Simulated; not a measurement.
Start from PtS₂ in the CdI2 type structure (space group P-3m1, No. 164; a = 3.584 Å, c = 4.656 Å; layered, stacked along the Cartesian z axis).

The values are results of plane-wave PAW DFT at the PBE-D3(BJ) level (unnamed code 420 eV), scalar-relativistic without spin-orbit coupling, not measurements.

Before the change:

In-plane lattice parameter a: 3.584 Å
Band gap: zero

Perturbation: a free-standing slab of 1 layer (3 atoms, 3 a layer) is cut normal to the stacking axis, with 15 Å of vacuum and the in-plane cell relaxed.

Task: What happens to the in-plane lattice parameter a?

Result: The in-plane lattice parameter a falls by 0.042 Å (3.584 Å → 3.542 Å).

Task: What does the calculation give for the band gap after the change?

Result: The band gap becomes 1.81 eV (base: zero).

Task: Predict the new excess energy per area of both faces.

Result: The excess energy per area of both faces (slab less bulk energy over the cell's area: twice a surface energy) comes out as 0.58 J/m² (uncertain by up to 0.04 J/m²).

Task: Estimate the effect on the thickness between the outermost nuclei.

Result: The thickness between the outermost nuclei comes out as 2.48 Å.

The excess energy carries the mismatch between the slab's and the bulk's meshes. Spin-orbit coupling, missing from the scalar runs, can matter with Pt. Stability against distortions was not tested. All final runs are without spin polarisation. Real bulk PtS2 is a semiconductor with a clearly longer c: this level draws the layers too close together, which helps to close the bulk gap and exaggerates the changes on going to one layer.
